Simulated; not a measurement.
# BeTe: response to strain

The reference is BeTe in the zinc blende structure (space group F-43m, No. 216; a = 5.664 Å). Axes: x, y, z lie along the cube axes.

Strains are applied to the cell and any free atomic positions relax; under biaxial strain the out-of-plane vector relaxes too.

Method: PBE, PAW, 420 eV (no SOC).

Notes on the quantities. pressure: mean of the normal stresses, compression positive.

| variant | pressure | band gap | volume per atom |
|---|---|---|---|
| base | 0.0 kbar | 2.03 eV | 22.71 Å³ |
| biaxial strain −3.68 %, plane normal [001], relaxed out of plane | 29.8 kbar | 1.63 eV | 21.64 Å³ |
| biaxial strain +2.12 %, plane normal [111], relaxed out of plane | -17.7 kbar | 1.96 eV | 23.50 Å³ |
| isotropic strain +4.67 % | -58.7 kbar | 2.31 eV | 26.04 Å³ |
| uniaxial strain ε_xx = +1.09 % | -6.0 kbar | 2.01 eV | 22.96 Å³ |
| uniaxial strain ε_yy = +3.13 % | ? | ? | 23.42 Å³ |

### Question
Complete the table.

### Answer

- uniaxial strain ε_yy = +3.13 %, pressure: -16.4 kbar
- uniaxial strain ε_yy = +3.13 %, band gap: 1.98 eV

With Te present, leaving out spin-orbit coupling can change the band edges. Whether these cells are dynamically stable was not tested.
